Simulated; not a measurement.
TeO₂ (Pbca, No. 61) was calculated with HSE06 (PAW).

Settings: plane-wave cutoff 460 eV, 4×4×2 k mesh (along the axes of the cell as run), Fermi–Dirac smearing 0.01 eV, scalar-relativistic PAW data made under PBE.

Cell (relaxed at this level):

```xyz
24
Lattice="5.6118 0.0000 0.0000 0.0000 5.6047 0.0000 0.0000 0.0000 12.6609" Properties=species:S:1:pos:R:3 pbc="T T T"
Te     0.1788     2.1491     1.4219
Te     2.6271     4.9515     1.4219
Te     2.9847     0.6532    11.2390
Te     2.9847     2.1491     4.9085
Te     2.6271     3.4556     7.7524
Te     0.1788     0.6532     7.7524
Te     5.4330     4.9515     4.9085
Te     5.4330     3.4556    11.2390
O      3.5604     0.9334     0.3532
O      4.8573     3.7357     0.3532
O      0.7545     1.8690    12.3077
O      0.7545     0.9334     5.9773
O      4.8573     4.6713     6.6836
O      3.5604     1.8690     6.6836
O      2.0514     3.7357     5.9773
O      2.0514     4.6713    12.3077
O      1.2647     0.5216     2.0140
O      1.5412     3.3240     2.0140
O      4.0707     2.2807    10.6469
O      4.0707     0.5216     4.3165
O      1.5412     5.0831     8.3444
O      1.2647     2.2807     8.3444
O      4.3471     3.3240     4.3165
O      4.3471     5.0831    10.6469
```

Question: Predict the band gap.

Answer: 
* **band gap**: 3.61 eV (on the SCF k mesh)

Note: the volume lies 8 % above that of the published cell.

Spin–orbit coupling is not included.

It cost about 5 core-hours (a rough figure) of CPU time.

The program is an electronic-structure code.
